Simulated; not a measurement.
Structure of amorphous Al28O43K2 (periodic cell):

```
Al28K2O43
1.0
    9.00019    -0.25113     0.04397
   -0.25113     9.64544    -0.06051
    0.04397    -0.06051     9.58285
Al O K
28 43 2
Direct
  0.22205   0.95575   0.33860
  0.38548   0.80840   0.10845
  0.82123   0.44043   0.14404
  0.44274   0.41532   0.60157
  0.31840   0.68347   0.43798
  0.90478   0.86893   0.88239
  0.08494   0.76844   0.61010
  0.29508   0.58694   0.87519
  0.29327   0.14104   0.07645
  0.31425   0.30627   0.32131
  0.48432   0.38090   0.07246
  0.00820   0.48165   0.38688
  0.67178   0.39172   0.83769
  0.64212   0.48992   0.37860
  0.45067   0.87720   0.67836
  0.20633   0.15662   0.60978
  0.58222   0.68421   0.88566
  0.08791   0.44465   0.71486
  0.06242   0.73037   0.12967
  0.11266   0.41668   0.08929
  0.80693   0.65726   0.66848
  0.97111   0.20715   0.88214
  0.80815   0.29768   0.58318
  0.20748   0.97246   0.87952
  0.75058   0.80999   0.45373
  0.72973   0.75922   0.15753
  0.75264   0.98899   0.67897
  0.47693   0.14634   0.82595
  0.60520   0.87508   0.55723
  0.63550   0.37525   0.53254
  0.50670   0.31285   0.75888
  0.31421   0.05482   0.73936
  0.10370   0.24990   0.73566
  0.08598   0.87758   0.23363
  0.89780   0.84225   0.58170
  0.67061   0.55795   0.77022
  0.82624   0.39131   0.32435
  0.28863   0.50246   0.69546
  0.94797   0.30651   0.05329
  0.12548   0.48193   0.90804
  0.29679   0.11896   0.26232
  0.79226   0.11939   0.55282
  0.57336   0.78297   0.05185
  0.44971   0.55501   0.45728
  0.14862   0.02639   0.49230
  0.74528   0.79318   0.79894
  0.36370   0.81893   0.30029
  0.14314   0.38467   0.29886
  0.50077   0.36832   0.26321
  0.68099   0.39198   0.02031
  0.11746   0.64495   0.44083
  0.08548   0.85019   0.80379
  0.33147   0.95799   0.02089
  0.89342   0.78067   0.04291
  0.23782   0.69294   0.04706
  0.70185   0.58740   0.21290
  0.57742   0.00998   0.76916
  0.32965   0.27534   0.51160
  0.99737   0.55570   0.16827
  0.45933   0.53281   0.96161
  0.47490   0.19252   0.00325
  0.74637   0.88083   0.29058
  0.41776   0.74670   0.81068
  0.28360   0.33183   0.09413
  0.75293   0.62931   0.48659
  0.12355   0.10842   0.97248
  0.99448   0.61684   0.69980
  0.98079   0.39582   0.55088
  0.29010   0.80590   0.57875
  0.87104   0.04153   0.83766
  0.83034   0.31227   0.77661
  0.58386   0.10483   0.36135
  0.94063   0.11612   0.28504
```

Methods: PBE, scalar-relativistic without spin-orbit coupling; r2SCAN, scalar-relativistic without spin-orbit coupling; HSE06, scalar-relativistic without spin-orbit coupling. Neutral PBE cell, which sets geometry, pressure and energy: sampling: a 2×2×2 Γ-centred mesh; Fermi-Dirac width 0.02 eV; no spin polarisation. Exact exchange is cut at the faces of this 9 Å cell, which leaves hybrid gaps a finite-size error.

The cell was made by melting and quenching with the CHGNet potential and then relaxed with DFT. O atoms were pushed apart during the dynamics, to hinder bonds among them. The hot cell started wider than the set density and was brought back towards it in steps. It is the lowest in DFT energy of 2 quenches. It is a model cell: composition and starting density were chosen by hand, and all elements were melted together. No dispersion term was used. The quench was far faster than any real one, so the model tends to hold more defects than a real film. Values belong to this one cell and scatter from quench to quench. Volume and shape were free in the relaxation.

### Question
Give the pressure and the spacing of the highest filled and lowest empty levels.

### Answer

```json
{
 "Pressure on a 2×2×2 Γ-centred mesh": "0.05 GPa",
 "Largest force and stress component on that mesh (the relaxation ran on the zone centre alone)": "0.05 eV/Å and 0.1 GPa",
 "Level gap on a 2×2×2 Γ-centred mesh (PBE)": "3.49 eV",
 "Level gap at the zone centre (PBE)": "3.50 eV",
 "Level gap at the zone centre (r2SCAN)": "4.14 eV",
 "Level gap at the zone centre (HSE06)": "5.21 eV",
 "Distance between the nearest levels spread over more than a fifth of the atoms or a third of the atoms of their main element (six at least) (PBE, zone centre)": "3.76 eV"
}
```

### Question
At PBE and the zone centre, how localised are the states just below and above the Fermi level (participation number: the atoms over which a state spreads)?

### Answer
The highest filled state is spread over 8.1 atoms' worth, largest on O40, with weights by element (charge in smoothed Voronoi cells) O 0.96, Al 0.04, K 0.00. The lowest empty state is spread over 64.1 atoms' worth, largest on O47, with weights by element (charge in smoothed Voronoi cells) O 0.58, Al 0.38, K 0.04.

At PBE the levels at the filled edge of the gap are localised (band-tail or defect states), and the nearest spread-out levels lie 3.8 eV apart at the zone centre.

Bonds are counted up to Al-Al 2.66 Å, Al-O 2.38 Å, Al-K 3.56 Å, O-O 1.58 Å, O-K 3.23 Å, K-K 4.47 Å. Two cations that share two anions don't count as bonded, nor two that share one unless they lie closer than Al-Al 2.59 Å, Al-K 3.47 Å, K-K 4.34 Å.

Added carriers, by PBE, scalar-relativistic without spin-orbit coupling run with an electronic-structure code on the zone centre alone. Charged cells keep the cell fixed and stand in a uniform background, with no image correction, at a width of 0.01 eV; where the count is odd the moment is locked at 1 μB, unless the neutral cell bore moments. Each starts from the undistorted neutral geometry alone. PBE's self-interaction favours spread-out carriers, so it can miss traps that a hybrid finds.

### Question
What happens at PBE when the cell takes an extra electron and the atoms relax?

### Answer
Relaxation lowers the charged cell by 0.02 eV. The largest moves are K73 0.03 Å, K72 0.03 Å, Al5 0.02 Å, O47 0.02 Å. The level that holds the added charge spreads over 62.7 atoms' worth, most on Al5 (weight 0.03): a carrier spread over the cell. No bond crosses its cut-off with a change of over 0.15 Å (metal-metal contacts aside). Made neutral again at that geometry, the cell lies +0.02 eV from the neutral start.

### Question
What happens at PBE when the cell takes a hole and the atoms relax?

### Answer
Relaxation lowers the charged cell by 0.13 eV. The largest moves are O68 0.09 Å, Al7 0.08 Å, Al12 0.08 Å, O45 0.08 Å. The level that was emptied spreads over 8.4 atoms' worth, most on O67 (weight 0.22): a partly localised carrier. No bond crosses its cut-off with a change of over 0.15 Å (metal-metal contacts aside). Made neutral again at that geometry, the cell lies +0.29 eV from the neutral start.
